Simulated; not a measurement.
Abridged output:

```
Relaxation: its limit of steps is 30 (relax.max_steps)
Pseudopotential: Se, paw, valence charge 16
Pseudopotential: Zn, paw, valence charge 12
Crystal: 2 atoms, lattice volume = 45.462 Å³
Basis set: ecut = 500 eV, 1139 PW (Γ), exchange–correlation on 120×120×120 points (64 copies of the dense FFT grid, shifted against one another)
Bands: 19, of which v1, the nominal top of the filled ones, is band 14 counted from 1 (13 counted from 0)
Symmetry: 24 space group operations
k-points: 364 of 12167 (time reversal used)
Functional: x = r2scan, c = r2scan; τ floored in thin density (d = 2e-4 eV/Å³)
SCF iter   1: F=—  HF=-8801.560495 eV  |F-HF|=—  |Δ(HF+E_count)|=         —  Δρ=6.57e-2  dr2=1.46e0  dr2_τ=5.30e-3  ethr=1.77e-3  ⟨swp⟩=6.0  Hψ=36615  notcnv=0
SCF iter   2: F=—  HF=-8801.570980 eV  |F-HF|=—  |Δ(HF+E_count)|=   1.05e-2  Δρ=6.97e-2  dr2=1.16e0  dr2_τ=7.20e-3  ethr=1.77e-3  ⟨swp⟩=4.0  Hψ=20368  notcnv=0  defer=90
SCF 1 converged in 10 iterations: F = -8801.015370 eV  dr2 = 2.01e-11
relax step   1: F+E_penalty+E_count = -8801.01536968 eV  Δ(F+E_penalty+E_count) = +0.000e0 eV  max|allowed force component| = 2.978e-17 eV/Å  Δτ_max = 0.0000 Å  (10 SCF iters, accepted)
Crystal: 2 atoms, lattice volume = 45.462 Å³
SCF iter   1: F=—  HF=-8801.015370 eV  |F-HF|=—  |Δ(HF+E_count)|=         —  Δρ=1.68e-7  dr2=2.01e-11  dr2_τ=2.19e-13  ethr=1.00e-12  ⟨swp⟩=2.1  Hψ=35484  notcnv=0  defer=65
SCF iter   2: F=-8801.015370 eV  HF=-8801.015370 eV  |F-HF|=1.09e-11  |Δ(HF+E_count)|=  1.82e-11  Δρ=1.88e-7  dr2=9.66e-12  dr2_τ=6.32e-14  ethr=1.00e-12  ⟨swp⟩=4.0  Hψ=20725  notcnv=0
SCF 2 converged in 2 iterations: F = -8801.015370 eV  dr2 = 9.66e-12
SCF converged after 2 iterations
Free energy (F): -8801.015370 eV
Internal energy: -8801.013038 eV  (E = F + TS)
E sigma→0 (E₀):  -8801.014204 eV
Entropy (-TS):   -0.002332 eV (-1.166 meV/atom)
Fermi energy:    10.115310 eV
--- Forces (eV/Å), atoms counted from 1 ---
  atom   1  Se    -0.00000000     0.00000000     0.00000000
  atom   2  Zn     0.00000000    -0.00000000    -0.00000000
--- Stress (GPa, compression-positive) ---
        4.920845       0.000000      -0.000000
        0.000000       4.920845       0.000000
       -0.000000       0.000000       4.920845
  P = ⅓ Tr σ = 4.9208 GPa (49.208 kbar)
--- Relaxed structure (1 steps of the walk, 1 accepted, 0 SCFs on fresh bases) ---
  atoms:
    - { symbol: Se, position: [0.75, 0.75, 0.75] }
    - { symbol: Zn, position: [0.0, 0.0, 0.0] }
```

**Question.** The run adds 0.4546 electrons to the cell, whose shape and volume are held fixed. What was computed, and what are the main results?

**Answer.** ZnSe (space group F-43m, No. 216), 2 atoms and 0.4546 added electrons in the fixed cell, with r2SCAN (PAW; 500 eV plane waves; without spin-orbit coupling). The last SCF converged to F = -8801.015370 eV, or -4400.5077 eV per atom.

Carriers are added with a uniform compensating background; total energy and stress of such cells depend on the potential's zero and are not compared. Each relaxation kept the symmetry of its starting cell; stability was not tested.

Keys are those of the program.
